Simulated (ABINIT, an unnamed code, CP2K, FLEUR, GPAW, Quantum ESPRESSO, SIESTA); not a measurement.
**HgS (P3_221, 6 atoms in the cell) computed with different codes at matched settings**

Self-consistent single point.

```
HgS
1.0
    4.43071     0.00000     0.00000
   -2.21536     3.83711     0.00000
    0.00000     0.00000     9.74559
Hg S
3 3
Direct
  0.24155   0.00000   0.66667
  0.00000   0.24155   0.33333
  0.75845   0.75845   0.00000
  0.54349   0.00000   0.16667
  0.00000   0.54349   0.83333
  0.45651   0.45651   0.50000
```

All programs got the same cell, k-point mesh and kind of occupations (some realise fixed ones as a very narrow smearing) (in the unnamed code's words: kpoints.mp_grid.grid = 5 5 2; scf.occupations.method = fixed); potentials, basis and cutoffs are each program's usual ones.

```tsv
code	model	pressure (GPa)	largest force (eV/Å)	gap on the mesh (eV)	k-points	cutoff
FLEUR	PBE, all-electron FLAPW (FLEUR), scalar-relativistic valence	–	–	1.693	10	Kmax 4 1/bohr
ABINIT	PBE, norm-conserving pseudopotentials (PseudoDojo nc-sr-05 PBE standard)	-0.56	0.140	1.689	10	66 Ry
CP2K	PBE, GPW, DZVP-MOLOPT-SR-GTH basis, GTH-PBE potentials (GTH_POTENTIALS)	0.22	0.054	1.719	26	grid 500 Ry
unnamed code	PBE, default PAW files	-0.51	0.131	1.697	10	default
Quantum ESPRESSO	PBE, GBRV 1.5 ultrasoft (PBE) pseudopotentials	-0.40	0.115	1.715	10	40 Ry
SIESTA	GGA PBE, numerical atomic orbitals TZP, PseudoDojo PBE standard norm-conserving potentials (rewritten from UPF to PSML)	-4.81	0.181	2.038	28	grid 350 Ry
GPAW	PBE, GPAW PAW datasets PBE (gpaw-data 1.0.1)	-0.07	0.008	1.711	10	550 eV
```

Size of the force on each atom (eV/Å):

```tsv
code	Hg1	Hg2	Hg3	S4	S5	S6
ABINIT	0.022	0.022	0.022	0.140	0.140	0.140
CP2K	0.006	0.006	0.006	0.054	0.054	0.054
unnamed code	0.021	0.021	0.021	0.131	0.131	0.131
Quantum ESPRESSO	0.027	0.027	0.027	0.115	0.115	0.115
SIESTA	0.016	0.016	0.016	0.181	0.181	0.180
GPAW	0.004	0.004	0.004	0.008	0.008	0.008
```

A dash marks a value that a program does not give, or that is left out as unsure.

Gaps are read on the mesh.

The spread over the programs that give each value: pressure within 5.03 GPa; largest force within 0.173 eV/Å; gap on the mesh within 0.349 eV.

The starting cell comes from a database of computed structures (which also holds hypothetical and non-ambient phases and stackings), without a prior relaxation at this level. On the unnamed code's run: Spin-orbit coupling is off.

**Question.** Why do the programs differ, and what cannot be compared?

**Answer.** Differences of this kind can come from the potentials, where these differ, and from what each basis and cutoff leave unconverged. The valence holds different numbers of electrons (FLEUR 72, ABINIT 78, CP2K 54, the unnamed code 78, Quantum ESPRESSO 54, SIESTA 78, GPAW 72). The zero of total energies and Fermi levels follows the potentials and each program's conventions, so they are not compared here. CP2K and SIESTA use small atom-centred bases, whose incompleteness enters pressures, forces and empty levels differently from a plane-wave cutoff. FLEUR treats all electrons, but the usual bases taken here (sphere radii, linearisation, local orbitals, empty states) were not tested for convergence, so the values are no reference for the others. The unnamed code's pressure is given at a fixed set of plane waves, as the other plane-wave codes print theirs. The pressure of SIESTA (cutoff grid 350 Ry) stands apart; its basis, cutoff or potentials may be behind it, which these runs do not show. The gap of SIESTA stands apart; basis, potentials, projectors or state may be behind it. The programs reduce the same mesh by symmetry to different extents, which changes the work and not the result.

Keys are those of the unnamed code.
